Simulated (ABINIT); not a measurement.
ABINIT run on SrS (Fm-3m, 2 atoms in the cell): self-consistent single point

Level of theory: LDA (PW92), PAW (JTH v2.0 LDA PAW) (plane waves; ABINIT).

Input:

```
# SrS, JTH v2.0 LDA PAW
pp_dirpath "./"
pseudos "Sr.LDA_PW-JTH.xml, S.LDA_PW-JTH.xml"
acell 3*1.0 Angstrom
rprim
        -0.0000000000    2.9602080000    2.9602080000
         2.9602080000   -0.0000000000    2.9602080000
         2.9602080000    2.9602080000   -0.0000000000
natom 2
ntypat 2
znucl 38 16
typat 1 2
xcart
         0.0000000000    0.0000000000    0.0000000000
         2.9602080000    2.9602080000    2.9602080000
      Angstrom
ecut 42 Ry
pawecutdg 84 Ry
pawxcdev 0
occopt 1
nband 10
kptopt 1
ngkpt 8 8 8
nshiftk 1
shiftk 0 0 0
nstep 60
tolvrs 1.0e-12
diemac 4
prtwf 0
prtden 0
enunit 1
```

The program printed (abridged):

```
 Symmetries : space group Fm -3 m (#225); Bravais cF (face-center cubic)

 -outvars: echo values of preprocessed input variables --------
            acell      1.8897261329E+00  1.8897261329E+00  1.8897261329E+00 Bohr
           diemac      4.00000000E+00
             ecut      2.10000000E+01 Hartree
           enunit           1
              ixc       -1012
         kptrlatt        8    0    0      0    8    0      0    0    8
          kptrlen      6.32886864E+01
            natom           2
            nband          10
            ngfft          36      36      36
          ngfftdg          48      48      48
             nkpt          29
            nstep          60
             nsym          48
           ntypat           2
        pawecutdg      4.20000000E+01 Hartree
         pawxcdev           0
            rprim     -0.0000000000E+00  2.9602080000E+00  2.9602080000E+00
                       2.9602080000E+00 -0.0000000000E+00  2.9602080000E+00
                       2.9602080000E+00  2.9602080000E+00 -0.0000000000E+00
          spgroup         225
           tolvrs      1.00000000E-12
            typat      1  2
           useylm           1
             xred      0.0000000000E+00  0.0000000000E+00  0.0000000000E+00
                       5.0000000000E-01  5.0000000000E-01  5.0000000000E-01
            znucl       38.00000   16.00000

== DATASET  1 ==================================================================

 Real(R)+Recip(G) space primitive vectors, cartesian coordinates (Bohr,Bohr^-1):
 R(1)=  0.0000000  5.5939824  5.5939824  G(1)= -0.0893818  0.0893818  0.0893818
 R(2)=  5.5939824  0.0000000  5.5939824  G(2)=  0.0893818 -0.0893818  0.0893818
 R(3)=  5.5939824  5.5939824  0.0000000  G(3)=  0.0893818  0.0893818 -0.0893818
 Unit cell volume ucvol=  3.5010095E+02 bohr^3
 Angles (23,13,12)=  6.00000000E+01  6.00000000E+01  6.00000000E+01 degrees

 Coarse grid specifications (used for wave-functions):

 getcut: wavevector=  0.0000  0.0000  0.0000  ngfft=  36  36  36
         ecut(hartree)=     21.000   => boxcut(ratio)=   2.20593

 Fine grid specifications (used for densities):

 getcut: wavevector=  0.0000  0.0000  0.0000  ngfft=  48  48  48
         ecut(hartree)=     42.000   => boxcut(ratio)=   2.07977

   4.20842333E+02                                ecore*ucvol(ha*bohr**3)

_setup2: Arith. and geom. avg. npw (full set) are    1608.479    1608.463

--- !BeginCycle
solver: {iscf: 17, nstep: 60, nline: 4, wfoptalg: 10, }
tolerances: {tolvrs: 1.00E-12, }
...

     iter   Etot(hartree)      deltaE(h)  residm     nres2
 ETOT  1  -41.703355345168    -4.170E+01 6.230E-02 4.651E+00
 ETOT  2  -41.701095604274     2.260E-03 4.704E-03 9.673E-01
 ETOT  3  -41.699648170753     1.447E-03 1.675E-03 1.621E-01
 ETOT  4  -41.699484562749     1.636E-04 5.428E-04 1.955E-03
 ETOT  5  -41.699482512976     2.050E-06 3.207E-04 2.382E-04
 ETOT  6  -41.699483013221    -5.002E-07 1.318E-04 7.906E-06
 ETOT  7  -41.699483001476     1.174E-08 1.211E-04 5.118E-07
 ETOT  8  -41.699483001150     3.258E-10 5.571E-05 3.461E-08
 ETOT  9  -41.699483001134     1.666E-11 7.340E-05 5.675E-10
 ETOT 10  -41.699483001134    -3.055E-13 3.245E-05 2.448E-11
 ETOT 11  -41.699483001134    -2.558E-13 4.160E-05 6.576E-12
 ETOT 12  -41.699483001135    -2.487E-13 1.800E-05 2.605E-14

 At SCF step   12       nres2   =  2.60E-14 < tolvrs=  1.00E-12 =>converged.

 Cartesian components of stress tensor (hartree/bohr^3)
  sigma(1 1)=  1.87422575E-05  sigma(3 2)=  0.00000000E+00
  sigma(2 2)=  1.87422575E-05  sigma(3 1)=  0.00000000E+00
  sigma(3 3)=  1.87422575E-05  sigma(2 1)=  0.00000000E+00

 ----iterations are completed or convergence reached----

 reduced coordinates (array xred) for    2 atoms
       0.000000000000      0.000000000000      0.000000000000
       0.500000000000      0.500000000000      0.500000000000
 cartesian forces (eV/Angstrom) at end:
    1     -0.00000000000000    -0.00000000000000    -0.00000000000000
    2     -0.00000000000000    -0.00000000000000    -0.00000000000000
 frms,max,avg= 0.0000000E+00 0.0000000E+00   0.000E+00  0.000E+00  0.000E+00 e/A
 length scales=  1.889726132886  1.889726132886  1.889726132886 bohr
              =  1.000000000000  1.000000000000  1.000000000000 angstroms
 Fermi (or HOMO) energy (eV) =   4.07186   Average Vxc (eV)=  -9.72479
 Eigenvalues (   eV  ) for nkpt=  29  k points:
 kpt#   1, nband= 10, wtk=  0.00195, kpt=  0.0000  0.0000  0.0000 (reduced coord)
 -29.09830  -11.08600  -11.08600  -11.08600   -6.83228    4.07186    4.07186    4.07186
   7.72239    8.30287
 prteigrs : prtvol=0 or 1, do not print more k-points.

--- !EnergyTerms
comment             : Components of total free energy in Hartree
kinetic             :  1.37854156531563E+01
hartree             :  6.51571337763795E+00
xc                  : -1.04921933718512E+01
Ewald energy        : -3.37107418345125E+01
psp_core            :  1.20205996493081E+00
local_psp           : -2.47764580740580E+01
spherical_terms     :  5.77672127278572E+00
total_energy        : -4.16994830119108E+01
total_energy_eV     : -1.13470063900066E+03
...

-Cartesian components of stress tensor (GPa)         [Pressure= -5.5142E-01 GPa]
- sigma(1 1)=  5.51416161E-01  sigma(3 2)=  0.00000000E+00
- sigma(2 2)=  5.51416161E-01  sigma(3 1)=  0.00000000E+00
- sigma(3 3)=  5.51416161E-01  sigma(2 1)=  0.00000000E+00

 Calculation completed.
```

The run converged in 12 iterations.

The starting cell comes from a database of computed structures (which also holds hypothetical and non-ambient phases and stackings), without a prior relaxation at this level. Its lattice was rescaled by a random factor within 2.5 % of one.
